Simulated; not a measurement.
Migration barriers of vacancies in halides: PBE bands (plane waves to 420 eV, PAW, climbing-image NEB) beside the CHGNet universal potential on its own band (it has no charge state). Forward barriers of single hops from the lowest site run, static nuclei, no finite-size correction. The rows are a random draw from the bands that converged and passed our checks of state and shape. Saddle orders were checked for a part of the study's bands only and are not shown. Vacancies start on their lattice site; split forms were not set up. Charge states are imposed. Spin-orbit coupling is left out.

```json
[
 {"Defect": "Mg vacancy in MgF2 (Pnnm), charge -2", "Route": "a nearby Mg jumps into the vacancy", "Hop (Å), direction in the unit cell": "3.59 along (-0.49, -0.49, 0.49)", "End over start, densest mesh run (eV)": "0.00", "Cell and PBE mesh": "72 sites, Γ", "CHGNet k-points": "none", "PBE (eV)": "1.43"},
 {"Defect": "F vacancy in MgF2 (Pnnm), charge +1", "Route": "a nearby F jumps into the vacancy", "Hop (Å), direction in the unit cell": "2.69 along (0.10, 0.47, 0.47)", "End over start, densest mesh run (eV)": "0.00", "Cell and PBE mesh": "72 sites, Γ", "CHGNet k-points": "none", "PBE (eV)": "0.71"},
 {"Defect": "Cs vacancy in CsCl (Pm-3m), charge -1", "Route": "a nearby Cs jumps into the vacancy", "Hop (Å), direction in the unit cell": "3.72 along (-0.88, 0.00, 0.00)", "End over start, densest mesh run (eV)": "0.00", "Cell and PBE mesh": "54 sites, Γ", "CHGNet k-points": "none", "PBE (eV)": "0.30"},
 {"Defect": "F vacancy in MgF2 (Pnnm), charge +1", "Route": "a nearby F jumps into the vacancy", "Hop (Å), direction in the unit cell": "2.33 along (-0.35, 0.35, 0.00)", "End over start, densest mesh run (eV)": "0.00", "Cell and PBE mesh": "72 sites, Γ", "CHGNet k-points": "none", "PBE (eV)": "0.53"},
 {"Defect": "Rb vacancy in RbCl (Fm-3m), charge -1", "Route": "a nearby Rb jumps into the vacancy", "Hop (Å), direction in the unit cell": "4.51 along (0.00, -0.48, -0.47)", "End over start, densest mesh run (eV)": "0.00", "Cell and PBE mesh": "64 sites, Γ", "CHGNet k-points": "none", "PBE (eV)": "0.61"},
 {"Defect": "Cl vacancy in RbCl (Fm-3m), charge +1", "Route": "a nearby Cl jumps into the vacancy", "Hop (Å), direction in the unit cell": "4.53 along (0.00, 0.48, 0.48)", "End over start, densest mesh run (eV)": "0.00", "Cell and PBE mesh": "64 sites, Γ", "CHGNet k-points": "none", "PBE (eV)": "0.58"},
 {"Defect": "Mg vacancy in MgF2 (Pnnm), charge -2", "Route": "a nearby Mg jumps into the vacancy", "Hop (Å), direction in the unit cell": "2.94 along (0.00, 0.00, 0.95)", "End over start, densest mesh run (eV)": "0.00", "Cell and PBE mesh": "72 sites, Γ", "CHGNet k-points": "none", "PBE (eV)": "1.22"},
 {"Defect": "Cl vacancy in CsCl (Pm-3m), charge +1", "Route": "a nearby Cl jumps into the vacancy", "Hop (Å), direction in the unit cell": "3.81 along (0.00, 0.00, 0.91)", "End over start, densest mesh run (eV)": "0.00", "Cell and PBE mesh": "54 sites, Γ", "CHGNet k-points": "none", "PBE (eV)": "0.27"}
]
```

Q: What does CHGNet give for each row, and how does it differ from PBE over these rows?

A: In the order of the rows: 1.40, 0.67, 0.28, 0.68, 0.55, 0.65, 1.10, 0.31 eV. Against PBE it lies higher in 1 of 8 rows and lower in 1 (differences over 0.07 eV). The mean difference is 0.00 eV (median -0.02) and the mean size 0.07 eV; the largest, +0.15 eV, is in row 4.
